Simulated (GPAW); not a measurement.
GPAW run on CaF2 (Fm-3m, 3 atoms in the cell): self-consistent single point.

Method of the run: PBE, GPAW PAW datasets PBE (gpaw-data 1.0.1) (plane waves; GPAW 25.7.0).

```xyz
3
Lattice="0.0000 2.7580 2.7580 2.7580 0.0000 2.7580 2.7580 2.7580 0.0000" Properties=species:S:1:pos:R:3 pbc="T T T"
Ca     0.0000     0.0000     0.0000
F      4.1370     4.1370     4.1370
F      1.3790     1.3790     1.3790
```

Reference input (self-consistent single point, DFT PBE, plane waves, GPAW PAW datasets PBE (gpaw-data 1.0.1)): mode = pw; ecut = 900 eV; xc = PBE; kpts = 8 8 8; mesh shift (steps) = 0 0 0; occupations.name = fermi-dirac; occupations.width = 0 eV; nbands = -6; convergence.forces = 0.001 eV/Å; convergence.bands = -4; symmetry.symmorphic = false; symmetry.tolerance = 0.0005. This run's input differs from it in these lines:

```diff
@@ -13,3 +13,3 @@
 
-calc = GPAW(mode=PW(900),
+calc = GPAW(mode=PW(630),
             xc='PBE',
```

The program printed (abridged):

```
     iter     time        total  log10-change:
                         energy   eigst   dens  force
iter:   1 --:--:--   -18.058394   +1.55
iter:   2 --:--:--   -17.842956   +0.38  -1.20
iter:   3 --:--:--   -17.245118   -0.14  -1.24
iter:   4 --:--:--   -17.243689   -0.76  -1.45
iter:   5 --:--:--   -17.297664   -1.07  -1.56
iter:   6 --:--:--   -17.287809   -1.08  -2.35
iter:   7 --:--:--   -17.321272   -1.32  -2.48
iter:   8 --:--:--   -17.286118   -1.10  -1.98
iter:   9 --:--:--   -17.286045   -1.84  -2.89
iter:  10 --:--:--   -17.285809c  -1.43  -3.11
iter:  11 --:--:--   -17.285785c  -1.82  -3.51
iter:  12 --:--:--   -17.285784c  -2.38  -3.90
iter:  13 --:--:--   -17.285786c  -2.54  -3.96
iter:  14 --:--:--   -17.285783c  -2.97  -4.01c
iter:  15 --:--:--   -17.285784c  -3.64  -4.14c
iter:  16 --:--:--   -17.285784c  -4.60  -4.10c
iter:  17 --:--:--   -17.285783c  -5.27  -4.21c
iter:  18 --:--:--   -17.285783c  -6.32  -5.59c
iter:  19 --:--:--   -17.285783c  -6.84  -5.59c
iter:  20 --:--:--   -17.285783c  -7.81c -5.71c
iter:  21 --:--:--   -17.285783c  -8.20c -5.72c -17.12c
Converged after 21 iterations.

Dipole moment: (0.000000, -0.000000, 0.000000) |e|*Ang

Energy contributions relative to reference atoms: (reference = -23939.030803)

Kinetic:        +20.095685
Potential:      -18.818026
External:        +0.000000
XC:             -18.391662
Entropy (-ST):   +0.000000
Local:           -0.171779
SIC:             +0.000000
--------------------------
Free energy:    -17.285783
Extrapolated:   -17.285783

Showing only first 2 kpts
 Kpt  Band  Eigenvalues  Occupancy
  0    10      0.50348    2.00000
  0    11      0.50348    2.00000
  0    12      7.86450    0.00000
  0    13      9.77193    0.00000

  1    10      0.51230    2.00000
  1    11      0.51231    2.00000
  1    12      8.38876    0.00000
  1    13      9.73106    0.00000

Fermi level: 4.31010

Gap: 7.109 eV
Transition (v -> c):
   [... lines left out ...]
Direct gap: 7.361 eV
Transition at: (s=0, k=0, n=11, [0.00, 0.00, 0.00])
Energy (eV): -17.285783

Forces in eV/Ang:
  0 Ca    0.00000   -0.00000   -0.00000
  1 F    -0.00000    0.00000   -0.00000
  2 F     0.00000   -0.00000   -0.00000

Stress tensor:
     0.000198    -0.000000    -0.000000
    -0.000000     0.000198    -0.000000
    -0.000000    -0.000000     0.000198
Stress (GPa, Voigt): [ 0.0317  0.0317  0.0317 -0.     -0.     -0.    ]
```

The run converged in 21 iterations. GPAW prints stress with tension positive. The near-zero stress here comes from the lower cutoff and doesn't show a cell at equilibrium: at 900 eV the same cell gives 1.32 GPa. Against the reference run the free energy rises by 52.0 meV/atom and the gap on the mesh moves little (7.111 to 7.109 eV).

The starting cell comes from a database of computed structures (which also holds hypothetical and non-ambient phases and stackings), without a prior relaxation at this level.

Cost on one core of a shared machine: roughly 40 s.
